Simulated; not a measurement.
A structure of (CdS)3/(CdSe)9 zinc blende (111) superlattice on InP (CdS and CdSe held in this type, which need not be the stable form) off equilibrium:

```xyz
24
Lattice="4.2144 0.0000 0.0000 -2.1072 3.6497 0.0000 0.0000 0.0000 43.4416" Properties=species:S:1:pos:R:3 pbc="T T T"
Cd     0.0000     0.0000     0.0000
S      0.0000     0.0000     2.5660
Cd     0.0000     2.4332     3.4214
S      0.0000     2.4332     5.9874
Cd     2.1072     1.2166     6.8427
S      2.1072     1.2166     9.4088
Cd     0.0000     0.0000    10.2641
Se     0.0000     0.0000    13.0289
Cd     0.0000     2.4332    13.9505
Se     0.0000     2.4332    16.7153
Cd     2.1072     1.2166    17.6369
Se     2.1072     1.2166    20.4017
Cd     0.0000     0.0000    21.3233
Se     0.0000     0.0000    24.0881
Cd     0.0000     2.4332    25.0097
Se     0.0000     2.4332    27.7744
Cd     2.1072     1.2166    28.6960
Se     2.1072     1.2166    31.4608
Cd     0.0000     0.0000    32.3824
Se     0.0000     0.0000    35.1472
Cd     0.0000     2.4332    36.0688
Se     0.0000     2.4332    38.8336
Cd     2.1072     1.2166    39.7552
Se     2.1072     1.2166    42.5200
```

All values below come from PBE (plane waves to 420 eV, PAW). Scalar-relativistic, without spin–orbit coupling. Its k-point mesh 9×9×1, Fermi–Dirac width 0.01 eV.

Problem. What forces act on the atoms (eV/Å, in the order given), and what is the pressure?

Solution. 
```csv
atom,Fx,Fy,Fz
Cd1,0.000,0.000,0.166
S2,0.000,0.000,0.232
Cd3,0.000,0.000,-0.203
S4,0.000,0.000,0.211
Cd5,0.000,0.000,-0.212
S6,0.000,0.000,0.248
Cd7,0.000,0.000,0.097
Se8,0.000,0.000,-0.488
Cd9,0.000,0.000,0.467
Se10,0.000,0.000,-0.473
Cd11,0.000,0.000,0.472
Se12,0.000,0.000,-0.472
Cd13,0.000,0.000,0.472
Se14,0.000,0.000,-0.472
Cd15,0.000,0.000,0.472
Se16,0.000,0.000,-0.472
Cd17,0.000,0.000,0.472
Se18,0.000,0.000,-0.472
Cd19,0.000,0.000,0.473
Se20,0.000,0.000,-0.473
Cd21,0.000,0.000,0.473
Se22,0.000,0.000,-0.473
Cd23,0.000,0.000,0.477
Se24,0.000,0.000,-0.522
```

Pressure: 1.98 GPa.
